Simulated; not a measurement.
## Several settings converged on LuAg₄ (I4/m, 5 atoms in the cell)

```
LuAg4
1.0
   -3.31879     3.31879     2.07391
    3.31879    -3.31879     2.07391
    3.31879     3.31879    -2.07391
Lu Ag
1 4
Direct
  0.00000   0.00000   0.00000
  0.59819   0.80284   0.40103
  0.40181   0.19716   0.59897
  0.80284   0.40181   0.20465
  0.19716   0.59819   0.79535
```

Base method: LDA (PW92), default PAW files made with PBE (plane waves).

Base settings: basis.ecutwfc = 420 eV; kpoints.mp_grid.grid = 7 7 7; hamiltonian.xc = lda; hamiltonian.pseudopotentials = {kind: paw} (the program's default PAW files); scf.occupations.method = gaussian; scf.occupations.width = 0.1 eV.

Core times come from one kind of shared machine, to one figure; runs under 30 s give none.

**Zone-centre phonons against the cutoff**

In this ladder: phonons.method = dfpt.

The mesh stays at the base's, so the ladder's end is converged at best in this setting alone.

Frequencies are those of the unrelaxed cell, without the LO-TO term of polar crystals.

Only quantities that move along the ladder and can be compared are tabulated.

| basis.ecutwfc | highest zone-centre frequency (cm⁻¹) | lowest optical frequency (cm⁻¹) | core time / last (rough) |
|---|---|---|---|
| 210 eV | 148.5 | 24.4 | 0.3 |
| 250 eV | 165.0 | 107.9 | 0.4 |
| 295 eV | 140.4 | 91.9 | 0.4 |
| 420 eV | 137.7 | 91.1 | 0.6 |
| 505 eV | 137.7 | 91.1 | 1 |

Coarsest basis.ecutwfc that holds the highest zone-centre frequency within 10 cm⁻¹ of the last step, with all finer ones: 295 eV, at about 0.4 of the last step's time; the step before is off by 27 cm⁻¹.

Coarsest basis.ecutwfc that holds the lowest optical frequency within 10 cm⁻¹ of the last step, with all finer ones: 295 eV, at about 0.4 of the last step's time; the step before is off by 17 cm⁻¹.

**The force threshold of a relaxation**

On LuAg4 (I4, 5 atoms in the cell): one atom moved by 0.15 angstrom.

In this ladder: relax = atoms.

The mesh stays at the base's, so the ladder's end is converged at best in this setting alone.

Only quantities that move along the ladder and can be compared are tabulated.

```csv
relax.f_tol,largest force left (eV/Å),relaxation steps,core time / last (rough)
0.2 eV/Å,0.0124,3,0.5
0.05 eV/Å,0.0114,4,0.7
0.02 eV/Å,0.0112,4,0.7
0.001 eV/Å,0.0004,6,1
```

The largest force left is what the threshold itself bounds, not a property that converges along the ladder. The force left can lie well below the threshold.

On the base run: the starting cell comes from a database of computed structures (which also holds hypothetical and non-ambient phases and stackings), without a prior relaxation at this level. Its lattice was rescaled by up to half a per cent. In the base run, with a pressure of about -6 GPa the cell is away from its equilibrium volume at this level.

Keys are those of the program.
